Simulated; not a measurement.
Start of a relaxation of (In,B)As alloy cell In3As4B (zinc blende start), prepared with a machine-learned potential:

```xyz
16
Lattice="-0.2340 5.7145 6.0623 5.7145 -0.2340 6.0623 5.4805 5.4805 0.0000" Properties=species:S:1:pos:R:3 pbc="T T T"
In     0.1300    -0.1300    -0.0404
In     2.8702     2.6103    -0.0404
In     2.8572    -0.1170     2.8564
In     5.5975     2.6232     2.8564
B     -0.1170     2.8572     3.0281
B      2.6232     5.5975     3.0281
In     2.6103     2.8702     6.0219
In     5.3505     5.6104     6.0219
As     1.0713     1.6689     1.8297
As     3.8116     4.4091     1.8297
As     4.2273     1.2531     4.6560
As     6.9676     3.9933     4.6560
As     1.2531     4.2273     4.0679
As     3.9934     6.9676     4.0679
As     4.4091     3.8115     7.8920
As     7.1494     6.5518     7.8920
```

Method: PBE (plane waves to 420 eV, PAW). Spin–orbit coupling is left out. Its k-point mesh 4×4×4, Fermi–Dirac width 0.01 eV.

Held fixed: nothing of the cell; free forces relaxed under 0.03 eV/Å.

Question: What does it relax into, and how much energy is released?

Answer: The energy falls by 1.349 eV, and the end has space group Amm2, which the start had and the run cannot lower.

```xyz
16
Lattice="0.0019 5.8535 5.9089 5.8535 0.0019 5.9089 5.8554 5.8554 0.0000" Properties=species:S:1:pos:R:3 pbc="T T T"
In     0.0149    -0.0149     0.0147
In     2.9426     2.9128     0.0147
In     2.9267     0.0009     2.9199
In     5.8544     2.9286     2.9199
B      0.0009     2.9267     2.8844
B      2.9286     5.8544     2.8844
In     2.9128     2.9426     5.9236
In     5.8404     5.8703     5.9236
As     1.2573     1.6704     1.6738
As     4.1850     4.5981     1.6738
As     4.3906     1.4648     4.4309
As     7.3183     4.3925     4.4309
As     1.4648     4.3906     4.1142
As     4.3925     7.3183     4.1142
As     4.5981     4.1850     7.5827
As     7.5258     7.1127     7.5827
```
